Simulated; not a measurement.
Here is the system:

```xyz
4
Lattice="3.8174 0.0000 0.0000 -1.9087 3.3060 0.0000 0.0000 0.0000 6.2606" Properties=species:S:1:pos:R:3 pbc="T T T"
Zn     0.0000     2.2040     0.0016
Zn     1.9087     1.1020     3.1319
S      0.0000     2.2040     2.3461
S      1.9087     1.1020     5.4764
```

These are PBEsol with spin-orbit coupling, rigid bands (plane waves, PAW) values and carry that method's errors. Condition of this run: hydrostatic pressure -2 GPa (the target of the relaxation). Cell: cell and atoms relaxed with PBEsol, then loaded as said.

Question: What conductivity effective mass do dilute holes have at 300 K?

Answer: 1.07 (x), 1.07 (y), 1.55 (z) mₑ.

Question: Predict the electron conductivity mass (n e² τ/σ) at 300 K, by direction if it differs.

Answer: 0.185 (x), 0.185 (y), 0.162 (z) mₑ.

Question: And the band gap?

Answer: 2.02 eV at this level; semilocal functionals usually fall short of the measured gap.

Rigid bands, one relaxation time for all states, no polarons.

ZnS under load (space group P6_3mc) is not the form stable at room temperature and pressure; it is a metastable, high-pressure, high- or low-temperature or hypothetical form.
